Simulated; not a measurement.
Run on SnS2 (P6_3mc, 6 atoms in the cell): zone-centre phonon calculation.

Method of the run: LDA (PW92), default PAW files made with PBE (plane waves).

```
CELL_PARAMETERS angstrom
      3.66482     0.00000     0.00000
     -1.83241     3.17383     0.00000
      0.00000     0.00000    12.30193
ATOMIC_POSITIONS crystal
  Sn 0.33333 0.66667 0.62501
  Sn 0.66667 0.33333 0.12501
  S  0.66667 0.33333 0.74340
  S  0.33333 0.66667 0.24340
  S  0.00000 0.00000 0.00659
  S  0.00000 0.00000 0.50659
```

Reference input (self-consistent single point, DFT, LDA (PW92), plane waves, default PAW files made with PBE): basis.ecutwfc = 30.9 Ry; kpoints.mp_grid.grid = 8 8 2; hamiltonian.xc = lda; hamiltonian.pseudopotentials = {kind: paw} (the program's default PAW files); scf.occupations.method = fixed. This run's input differs from it in these lines:

Input:
```diff
@@ -13,3 +13,3 @@
 basis:
-  ecutwfc: 30.9 Ry
+  ecutwfc: 26.1 Ry
 kpoints:
@@ -21,6 +21,6 @@
   occupations: { method: fixed }
-output:
-  forces: true
-  eigenvalues: true
-  stress: true
+phonons:
+  method: dfpt
+  dielectric: true
+  rigid_motions: translations
```

The program printed (abridged):

```
SCF iter   1: F=—  HF=-15239.533472 eV  |F-HF|=—  |Δ(HF+E_count)|=         —  Δρ=7.52e-3  dr2=8.27e-2  ethr=1.77e-3  ⟨swp⟩=5.0  Hψ=5320  notcnv=0  defer=168
all-band conjugate gradients solve this SCF's bands
preconditioner: auto → Resta (q_TF=auto, 2.305 Å⁻¹)
SCF iter   2: F=—  HF=-15239.510644 eV  |F-HF|=—  |Δ(HF+E_count)|=   2.28e-2  Δρ=3.25e-3  dr2=1.03e-2  ethr=1.59e-4  ⟨swp⟩=2.4  Hψ=1957  notcnv=0  defer=168
   [... lines left out ...]
SCF iter   7: F=—  HF=-15239.507611 eV  |F-HF|=—  |Δ(HF+E_count)|=   5.69e-8  Δρ=3.35e-6  dr2=3.13e-8  ethr=3.11e-10  ⟨swp⟩=2.0  Hψ=2356  notcnv=0  defer=88
SCF iter   8: F=—  HF=-15239.507611 eV  |F-HF|=—  |Δ(HF+E_count)|=   5.34e-9  Δρ=1.10e-6  dr2=2.76e-9  ethr=6.01e-11  ⟨swp⟩=2.0  Hψ=1697  notcnv=0  defer=88
SCF iter   9: F=—  HF=-15239.507611 eV  |F-HF|=—  |Δ(HF+E_count)|=  3.62e-10  Δρ=4.03e-7  dr2=4.69e-10  ethr=5.32e-12  ⟨swp⟩=3.0  Hψ=2356  notcnv=0  defer=88
SCF iter  10: F=-15239.507611 eV  HF=-15239.507611 eV  |F-HF|=0.00e0  |Δ(HF+E_count)|=  3.82e-11  Δρ=8.00e-8  dr2=1.41e-11  ethr=1.00e-12  ⟨swp⟩=13.9  Hψ=8953  notcnv=0
SCF 1 converged in 10 iterations: F = -15239.507611 eV  dr2 = 1.41e-11
DFPT response loops at Γ: preconditioner auto → Resta (q_TF=auto, 2.305 Å⁻¹)  ε∞=7.0 (no band partly filled) …
── the response to a field inside a basis, on 12×12×4 k-points: an SCF that follows is theirs, and a resumed run solves both again ──
Crystal: 6 atoms, lattice volume = 143.090 Å³
Bands: 27, of which v1, the nominal top of the filled ones, is band 26 counted from 1 (25 counted from 0)
k-points: 84 of 576 (irreducible under 4 space group operations, time reversal used)
Initial density: handed on by an earlier stage of this run
   [... lines left out ...]
WARN: field response: ε∞ stands inside a basis, on 12×12×4 points …
Free energy (F): -15239.507611 eV
Fermi energy:    5.493727 eV
   [... lines left out ...]
         11.78      1             0.0000
         15.83      2             0.0000
        193.75      2             0.0000
   [... 9 lines left out ...]
  optical modes at Γ + LO–TO along q̂ = [0.0000, 0.0000, 1.0000]:
      ω (cm⁻¹)  modes    IR ((D/Å)²/amu)
         11.78      1             0.0000
         15.83      2             0.0000
        193.75      2             0.0000
   [... 7 lines left out ...]
```

The run's two self-consistent calculations took 13 iterations in all, 10 of them in the first.

Summary of the result:
```
Item                                                                                                                                                               Result
----------------------------------------------------------------------------------------  -------------------------------------------------------------------------------
Free energy E − TS (on the zero of these files)                                                                                                            -15239.5076 eV
Top of the valence band (on the code's own zero)                                                                                                                  5.49 eV
Gap on the k-point mesh                                                                                                                                           1.23 eV
Zone-centre frequencies (cm⁻¹; negative means imaginary)                                  0, 0, 0, 12, 16, 16, 194, 194, 197, 197, 202, 202, 205, 205, 299, 301, 336, 346
ε∞ on 12×12×4 k-points, where the code's own estimate of the error is ±0.031 (xx, yy, zz)                                                                 8.35, 8.35, 5.18
Born charges at this mesh (mean of the diagonal, e)                                                                  Sn 3.77, Sn 3.77, S -1.89, S -1.89, S -1.88, S -1.88
```

The starting cell comes from a database of computed structures (which also holds hypothetical and non-ambient phases and stackings), without a prior relaxation at this level. Its lattice was rescaled by up to half a per cent. At this level the cell is under tension (about 1.06 GPa along c in the reference run), so the soft interlayer modes at 12 and 16 cm⁻¹ are those of a stretched cell, not of the relaxed crystal. The cutoff lies below the one recommended for these files. The frequencies listed for the zone centre hold no LO-TO term.

Cost on one core of a shared machine: roughly 5 min.
